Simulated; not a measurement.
Step 3 of the relaxation of Er on the Si site in alpha quartz, charge 0: positions (Å) and forces (eV/Å). Computed with PBE, PAW (plane waves to 420 eV). 2×2×2 Γ-centred k-points, spin-polarised from a moment of 4 μB. The relaxation began from the geometry relaxed at the charge before, with small random moves.

```
72
Lattice="10.0423 0.0000 0.0000 -5.0211 8.6968 0.0000 0.0000 0.0000 11.0190" Properties=species:S:1:pos:R:3:forces:R:3 pbc="T T T"
Er    -1.1405     1.8216     1.7104    0.2436    0.0372    0.4528
Si     2.4702     0.1080     3.6287   -0.1212    0.1131   -0.0097
Si     1.6180     2.3037    -0.0763   -0.0228    0.0600    0.1339
O     -1.1045     3.1702     3.2439   -0.0807    0.0827    0.0463
O      0.7944     1.6527     1.1490   -0.0188   -0.0375   -0.0134
O      1.4994     1.2361     4.3047   -0.0089    0.0161    0.0446
O      0.8458     3.7543     4.9371    0.0138   -0.0530    0.0605
O      3.4547     0.7597     2.4953    0.0032   -0.0161    0.0113
O      3.1004     2.6309     0.5192    0.0413   -0.0291   -0.0091
Si    -1.1499     1.9967     7.3634    0.1252    0.0348   -0.0926
Si     2.4965     0.0108     9.0923   -0.0350    0.0873    0.1002
Si     1.3449     2.3161     5.5266   -0.0169   -0.0389   -0.2842
O     -1.0219     3.1281     8.5288   -0.0100    0.0001   -0.1250
O      0.2952     1.7503     6.6411   -0.0683   -0.0097    0.0441
O      1.6244     1.2181     9.7347    0.0741   -0.0332   -0.0664
O      0.8836     3.6479    10.3747    0.0077    0.0792   -0.0833
O      3.4734     0.6783     7.9807    0.0373   -0.0430   -0.0005
O      2.8068     2.5420     6.1843    0.0367    0.0095    0.0834
Si    -3.7587     6.5240     1.8402    0.0616    0.0433    0.0582
Si    -0.1430     4.3538     3.7790    0.0712   -0.1063   -0.1034
Si    -1.2382     6.5937    -0.0182   -0.0124   -0.0540    0.1632
O     -3.5328     7.7200     2.9190    0.0080   -0.0262    0.0045
O     -2.3796     6.1924     1.0615    0.0246   -0.0032   -0.0800
O     -1.0388     5.5734     4.3673   -0.0474   -0.0007    0.1177
O     -1.6584     8.1031     4.8056    0.0280   -0.0535    0.0445
O      0.7538     4.8784     2.5036   -0.0474    0.0102    0.0352
O      0.1581     6.8564     0.7694   -0.0449    0.0496   -0.1068
Si    -3.7386     6.4782     7.3223   -0.0134    0.0277   -0.0332
Si    -0.1182     4.2744     9.2413   -0.0414   -0.0383    0.0885
Si    -1.1907     6.7105     5.5190    0.0117   -0.0132   -0.1914
O     -3.5656     7.6589     8.4264   -0.0021   -0.0225   -0.0173
O     -2.3056     6.2117     6.6012   -0.0417   -0.0395    0.0397
O     -1.0969     5.3673     9.9430    0.0495    0.0276   -0.0545
O     -1.6347     7.9728    10.2377    0.0235   -0.0050   -0.0934
O      0.7548     4.9972     8.0794    0.0611    0.0770   -0.0299
O      0.2417     6.9164     6.2711    0.0004    0.0105    0.0960
Si     4.0144     2.1145     1.7837   -0.0752    0.0370   -0.1323
Si     7.1861    -0.2272     3.7901   -0.0599    0.0156    0.0163
Si     6.2977     2.3608    -0.2052    0.0330    0.0919    0.0956
O      4.0527     3.2728     2.9221    0.0545    0.0134    0.0410
O      5.4912     1.8356     1.1321   -0.0537    0.0066    0.0757
O      6.3945     1.0693     4.3970    0.0282    0.0215    0.0091
O      5.9333     3.6623     4.7876    0.0797   -0.0604    0.0283
O      8.1133     0.1470     2.5271    0.0482    0.0394    0.0339
O      7.8297     2.6453     0.1982   -0.0314   -0.0137   -0.0579
Si     3.8681     2.1207     7.3393   -0.1217    0.0355   -0.0773
Si     7.3521     0.0239     9.1834   -0.0069    0.0464   -0.0931
Si     6.3866     2.2729     5.5080    0.0060   -0.0120   -0.0532
O      3.8517     3.3233     8.4458   -0.0506   -0.0092   -0.0619
O      5.3319     1.9076     6.6870    0.0443    0.0378   -0.0115
O      6.3070     1.1770     9.6821   -0.0369   -0.0761   -0.0363
O      5.6599     3.7508    10.2907   -0.0899    0.0227   -0.0164
O      8.3900     0.6137     8.0682   -0.0582   -0.0108    0.0240
O      7.8369     2.4753     6.2162   -0.0089    0.0218   -0.0442
Si     1.1889     6.3349     1.9109   -0.0143   -0.1613    0.0995
Si     4.9515     4.3772     3.7048   -0.0699    0.0211   -0.1278
Si     3.6983     6.7168     0.0686    0.0106   -0.1540    0.1486
O      1.1343     7.3411     3.2068    0.0585    0.0862    0.0023
O      2.6535     6.1923     1.2087    0.0324   -0.0070   -0.0721
O      3.9316     5.4055     4.4475    0.0202   -0.0526    0.0600
O      3.1119     7.8945     4.9799   -0.0247   -0.0148    0.0056
O      5.8557     5.1693     2.6160   -0.0212   -0.0327    0.0467
O      5.1459     6.9767     0.7651   -0.0780    0.0054   -0.0565
Si     1.2868     6.3696     7.4019    0.0183   -0.0693   -0.0764
Si     4.7563     4.4759     9.1566    0.1078   -0.0796    0.1406
Si     3.7534     6.5409     5.5994    0.0561    0.0788   -0.1564
O      1.4515     7.5201     8.5394    0.0061   -0.0047    0.0060
O      2.7369     6.0068     6.7481   -0.0750   -0.0188    0.0894
O      3.8319     5.6097     9.8849   -0.0113    0.0340   -0.0484
O      3.1968     8.1466    10.4581   -0.0368   -0.0021   -0.0630
O      5.7669     5.1309     8.0574   -0.0054    0.0274   -0.0102
O      5.2044     6.9344     6.2137    0.0358   -0.0081    0.0397
```

The cell's energy here lies 0.063 eV above the relaxed end, reached after 5 steps.
